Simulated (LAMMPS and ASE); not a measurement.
Interatomic potentials scored against PBE on 5 thermal frames of TiC (rock salt), 64 atoms, from DFT MD at 1000 K and 0 GPa (started from the crystal; by its diffusion the run was solid).

Reference: DFT, PBE, plane waves, the unnamed code's default PAW set, run with the unnamed code at one k-point, whose own sampling error enters the misses (most for metals); rms force 1.16 eV/Å, static pressure -1.7 GPa, which carries the basis error of a finite cutoff. Potentials ran in LAMMPS and ASE. The MPtrj networks were trained on PBE and PBE+U, and their training set holds relaxations of crystals, many of these compositions among them. Potentials trained on another functional, or fitted to measurement, also carry the gap between that and the reference.

- SevenNet-0: SevenNet-0, trained on MPtrj
- SevenNet-l3i5: SevenNet-l3i5, trained on MPtrj
- CHGNet 0.3.0: CHGNet 0.3.0, trained on MPtrj (PBE and PBE+U)
- CHGNet r2SCAN: CHGNet transfer-learned on r2SCAN data

```csv
potential,force RMSE (eV/Å),RMSE over rms force,force correlation,relative energy RMSE (meV/atom),static pressure miss (GPa)
SevenNet-l3i5,0.26,0.23,0.97,1.6,+0.3
CHGNet 0.3.0,0.37,0.32,0.96,2.6,+0.7
SevenNet-0,0.38,0.33,0.96,3.6,-0.6
CHGNet r2SCAN,0.58,0.50,0.94,4.0,-1.7
```
